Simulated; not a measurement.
```cif
data_Ru2
_chemical_formula_sum 'Ru2'
_space_group_name_H-M_alt 'P63/mmc'
_space_group_IT_number 194
_space_group_name_Hall '-P 6c 2c'
_cell_length_a 2.67617
_cell_length_b 2.67617
_cell_length_c 4.22095
_cell_angle_alpha 90.000
_cell_angle_beta 90.000
_cell_angle_gamma 120.000
loop_
_atom_site_label
_atom_site_type_symbol
_atom_site_symmetry_multiplicity
_atom_site_Wyckoff_symbol
_atom_site_fract_x
_atom_site_fract_y
_atom_site_fract_z
_atom_site_occupancy
Ru1 Ru 2 c 0.33333 0.66667 0.25000 1
```

Ru (P6_3/mmc), LDA, DFPT electron-phonon coupling, linearised Boltzmann equation (plane waves, PAW, scalar-relativistic): the phonon-limited resistivity at 300 K is 6.35 μΩ·cm (x, the basal plane), 6.35 μΩ·cm (y, the basal plane), 4.87 μΩ·cm (z, c). Third figures are kept for the arithmetic.

**Question.** Bound the resistivity of a random, dense polycrystal without boundary scattering, and give the anisotropy.

**Answer.** Largest over smallest: 1.30. Upper bound, grains in series: (6.35 + 6.35 + 4.87)/3 = 5.9 μΩ·cm. Lower bound, grains side by side: 3/Σ(1/ρ) = 5.8 μΩ·cm. The best single-crystal direction lies 16 % under the lower bound.

**Question.** The current-weighted mean free path is 9.65 nm along x and 9.12 nm along z. How does ρ₀ℓ differ between these directions?

**Answer.** x: 6.35 × 9.65 = 6.1×10⁻¹⁶ Ω·m²; z: 4.87 × 9.12 = 4.4×10⁻¹⁶ Ω·m², a ratio of 1.38. The size effect in a wire also hangs on the velocities towards its walls, so the isotropic formulas don't carry over to this crystal.

A metal at this level (no band gap). Only scattering by harmonic phonons is included (no impurities, grain boundaries, electron-electron scattering or thermal expansion). Spin-orbit coupling is left out. Halving the electron mesh (36x36x20) moves the resistivity by up to 5 % at 300 K, the mean free path by up to 4 %. Smearing 0.20 eV; phonons on a 6x6x3 q mesh, which this run doesn't test.
